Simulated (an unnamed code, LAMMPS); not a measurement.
**Σ57 (227) [1-10] symmetric tilt, annealed from start 1, in Si (diamond structure)**

Cell 29.20 × 15.47 × 26.23 Å, Si576, 576 atoms. Prepared with modified Tersoff potential of Kumagai et al. (Si.tersoff.mod) (LAMMPS): 40 ps at 1250 K, cooling over 40 ps and minimisation with the cell free along the normal, at the potential's lattice parameter; then scaled to the PBE one. 

The numbers are results of PBE, support functions at accuracy medium on the grid of 420 eV (PAW; the unnamed code), not measurements.

Basis: localised support functions (accuracy medium) on a full density matrix. k-points: zone centre alone; occupations: Fermi-Dirac, 0.020 eV; spin polarisation not allowed. Spin-orbit coupling is left out.

```
Property                                                                                                                                           Result
--------------------------------------------------------------------------------------  -----------------------------------------------------------------
energy over the perfect crystal(s), per atom                                                                                                  80 meV/atom
boundary energy (mean of two; the reference samples k-space alike but not identically)                                                          0.82 J/m²
Kohn-Sham gap of the cell on its k-mesh                                                                                                           0.13 eV
weight of the highest filled level on the atoms near the boundaries                                                                                  0.62
weight of the lowest empty level on the atoms near the boundaries                                                                                    0.63
coordination (neighbours within 2.820 Å)                                                                                      96.5 % 4-fold, 3.5 % 5-fold
Si-Si bonds, mean ± spread                                                                                                                2.380 ± 0.047 Å
bond angles, mean ± spread                                                                                                                  109.1° ± 8.9°
pressure                                                                                                                                        -0.18 GPa
cost of the final run                                                                   about 20 core-minutes (a rough figure), 14 SCF iterations, 12 GiB
```
